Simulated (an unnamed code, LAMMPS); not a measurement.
## Amorphous Si, 1000 atoms, melt quenched at 3 K/ps, density 0.99 of the crystal's

Cell 27.44 × 27.44 × 27.44 Å, Si1000, 1000 atoms. Prepared with EDIP (Si.edip) in LAMMPS: melt at 3000 K, cooled from 1700 to 500 K at 3 K/ps at fixed volume, minimised. 

All values below come from PBE, support functions at accuracy medium on the grid of 420 eV (PAW; the unnamed code).

Basis: localised support functions (accuracy medium) on a full density matrix. k-points: zone centre alone; occupations: Fermi-Dirac, 0.030 eV; spin polarisation not allowed. No spin-orbit coupling.

The relaxation was stopped after a set number of steps, with force components up to 0.255 eV/Å left.

* **energy over the perfect crystal(s), per atom**: 0.215 eV/atom
* **electronic character of the cell**: no gap resolved at this smearing
* **coordination (neighbours within 2.813 Å)**: 0.7 % 3-fold, 93.9 % 4-fold, 5.3 % 5-fold, 0.1 % 6-fold
* **Si-Si bonds, mean ± spread**: 2.393 ± 0.065 Å
* **bond angles, mean ± spread**: 108.6° ± 13.7°
* **pressure**: -0.50 GPa
* **cost of the final run**: around 90 core-minutes (rough), 16 SCF iterations, 19 GiB
